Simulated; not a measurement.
**Antifluorite K₂Se**

All values below come from PBE-D4 (plane waves, PAW).

Settings: plane-wave cutoff 500 eV, scalar-relativistic PAW data made under PBE.

Cell: relaxed at this level.

For antifluorite K₂Se, the volume per atom is 37.71 Å³/atom and the lattice constant a is 7.677 Å.

The computed numbers hold no vibrational or temperature effects.
